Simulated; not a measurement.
## MnSi, pressure series

Consider MnSi (space group P2_13, No. 198; a = 4.5182 Å; ferromagnetic).

Cell and atoms are relaxed at each pressure.

All numbers come from an electronic-structure code, PBE, PAW, cutoff 420 eV, spin-orbit coupling left out, earlier PAW set.

```tsv
variant	volume per atom	largest site moment
base	11.53 Å³	0.98 μB
pressure −2 GPa	11.64 Å³	0.99 μB
pressure −1 GPa	11.59 Å³	0.99 μB
pressure 0.9 GPa	11.48 Å³	0.98 μB
pressure 2.1 GPa	11.41 Å³	0.97 μB
pressure 4.5 GPa	11.29 Å³	0.95 μB
pressure 9 GPa	11.07 Å³	(withheld)
pressure 15 GPa	(withheld)	0.87 μB
pressure 22.5 GPa	10.53 Å³	(withheld)
pressure 30 GPa	10.28 Å³	0.73 μB
```

Complete the table.


- pressure 9 GPa, largest site moment: 0.92 μB
- pressure 15 GPa, volume per atom: 10.81 Å³
- pressure 22.5 GPa, largest site moment: 0.80 μB

Other magnetic orders, which the real material may have, were not ruled out. Load acts through the strain it causes; cell and atoms are relaxed under it. Stability against distortions was not tested. No other phases were tried under pressure.
